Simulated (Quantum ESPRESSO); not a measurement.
Convergence test for Rb₃InCl₆ (Fm-3m, 10 atoms in the cell)

```yaml
crystal:
  lattice:
    - [-5.56471, 0.00000, 5.56471]
    - [0.00000, 5.56471, 5.56471]
    - [-5.56471, 5.56471, 0.00000]
  atoms:
    - { symbol: Rb, position: [0.75000, 0.75000, 0.75000] }
    - { symbol: Rb, position: [0.25000, 0.25000, 0.25000] }
    - { symbol: Rb, position: [0.50000, 0.50000, 0.50000] }
    - { symbol: In, position: [0.00000, 0.00000, 0.00000] }
    - { symbol: Cl, position: [0.77408, 0.22592, 0.22592] }
    - { symbol: Cl, position: [0.22592, 0.77408, 0.77408] }
    - { symbol: Cl, position: [0.22592, 0.77408, 0.22592] }
    - { symbol: Cl, position: [0.77408, 0.22592, 0.77408] }
    - { symbol: Cl, position: [0.22592, 0.22592, 0.77408] }
    - { symbol: Cl, position: [0.77408, 0.77408, 0.22592] }
```

Computed with PBEsol, GBRV 1.5 ultrasoft (PBESOL) pseudopotentials (plane waves; Quantum ESPRESSO).

The starting cell comes from a database of computed structures (which also holds hypothetical and non-ambient phases and stackings), without a prior relaxation at this level.

Held fixed: occupations = fixed; K_POINTS = automatic 2 2 2 0 0 0; nbnd = 45; conv_thr = 1e-09 Ry. Moved along with it: ecutrho.

ΔF is the free energy per atom less that of the last row (80 Ry).

```json
[
 {"ecutwfc": "16 Ry", "ΔF (meV/atom)": "4658.0", "pressure (GPa)": "-75.21", "largest force (eV/Å)": "0.262", "gap on the mesh (eV)": "3.376", "plane waves": "2565", "iterations": "10"},
 {"ecutwfc": "20 Ry", "ΔF (meV/atom)": "1273.3", "pressure (GPa)": "-27.24", "largest force (eV/Å)": "0.082", "gap on the mesh (eV)": "3.614", "plane waves": "3527", "iterations": "11"},
 {"ecutwfc": "24 Ry", "ΔF (meV/atom)": "303.5", "pressure (GPa)": "-8.91", "largest force (eV/Å)": "0.049", "gap on the mesh (eV)": "3.656", "plane waves": "4645", "iterations": "10"},
 {"ecutwfc": "28 Ry", "ΔF (meV/atom)": "…", "pressure (GPa)": "-2.56", "largest force (eV/Å)": "0.038", "gap on the mesh (eV)": "3.655", "plane waves": "5817", "iterations": "11"},
 {"ecutwfc": "32 Ry", "ΔF (meV/atom)": "…", "pressure (GPa)": "-0.69", "largest force (eV/Å)": "0.034", "gap on the mesh (eV)": "3.653", "plane waves": "7120", "iterations": "11"},
 {"ecutwfc": "36 Ry", "ΔF (meV/atom)": "17.5", "pressure (GPa)": "-0.42", "largest force (eV/Å)": "0.034", "gap on the mesh (eV)": "3.652", "plane waves": "8514", "iterations": "11"},
 {"ecutwfc": "40 Ry", "ΔF (meV/atom)": "15.8", "pressure (GPa)": "-0.49", "largest force (eV/Å)": "0.035", "gap on the mesh (eV)": "3.652", "plane waves": "9922", "iterations": "11"},
 {"ecutwfc": "46 Ry", "ΔF (meV/atom)": "11.3", "pressure (GPa)": "-0.48", "largest force (eV/Å)": "0.036", "gap on the mesh (eV)": "3.652", "plane waves": "12278", "iterations": "11"},
 {"ecutwfc": "52 Ry", "ΔF (meV/atom)": "10.0", "pressure (GPa)": "-0.42", "largest force (eV/Å)": "0.036", "gap on the mesh (eV)": "3.652", "plane waves": "14748", "iterations": "11"},
 {"ecutwfc": "60 Ry", "ΔF (meV/atom)": "8.7", "pressure (GPa)": "-0.47", "largest force (eV/Å)": "0.036", "gap on the mesh (eV)": "3.652", "plane waves": "18222", "iterations": "11"},
 {"ecutwfc": "70 Ry", "ΔF (meV/atom)": "3.5", "pressure (GPa)": "-0.52", "largest force (eV/Å)": "0.036", "gap on the mesh (eV)": "3.653", "plane waves": "23049", "iterations": "11"},
 {"ecutwfc": "80 Ry", "ΔF (meV/atom)": "0.00", "pressure (GPa)": "-0.44", "largest force (eV/Å)": "0.036", "gap on the mesh (eV)": "3.653", "plane waves": "28096", "iterations": "11"}
]
```

Task: Some entries are withheld; supply them.

Result: 
- 28 Ry, ΔF (meV/atom): 66.0
- 32 Ry, ΔF (meV/atom): 21.1
